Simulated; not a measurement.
The parent structure is W in the bcc (W type) structure (space group Im-3m, No. 229; a = 3.184 Å; relaxed with 0.1 eV smearing). Axes: x, y, z lie along the cube axes.

(Cell as relaxed with PBE.)

Levels (PAW, earlier PAW set): PBE (420 eV, spin-orbit coupling left out); r2SCAN (500 eV, scalar-relativistic without spin-orbit coupling).

Each level relaxes its own structure.

```csv
base,PBE,r2SCAN
volume per atom,16.14 Å³,15.92 Å³
lattice parameter a,3.184 Å,3.169 Å
band gap,zero,zero
```

The change: uniaxial strain ε_yy = −5.87 %, all other strain components held at zero; the atoms relax in the strained cell.

| quantity | PBE | r2SCAN |
|---|---|---|
| energy relative to the base (free energy F) | +101 meV/atom | ___ |
| band gap | zero | ___ |
| shortest interatomic distance | 2.704 Å | ___ |
| pressure (mean of the normal stresses, compression positive) | 21.4 GPa | ___ |

### Question
What does r2SCAN give?

### Answer

- energy relative to the base (free energy F), r2SCAN: +107 meV/atom
- band gap, r2SCAN: zero
- shortest interatomic distance, r2SCAN: 2.692 Å
- pressure (mean of the normal stresses, compression positive), r2SCAN: 22.5 GPa

PBE's energy relative to the base lies 6.0 meV/atom below r2SCAN's; PBE's shortest interatomic distance lies 0.012 Å above r2SCAN's (0.5 %); PBE's pressure lies 1.1 GPa below r2SCAN's; the two agree on the band gap. Neither level is exact; r2SCAN is the comparison here, not a measurement.

Stability against distortions was not tested. The final runs are not spin-polarised.
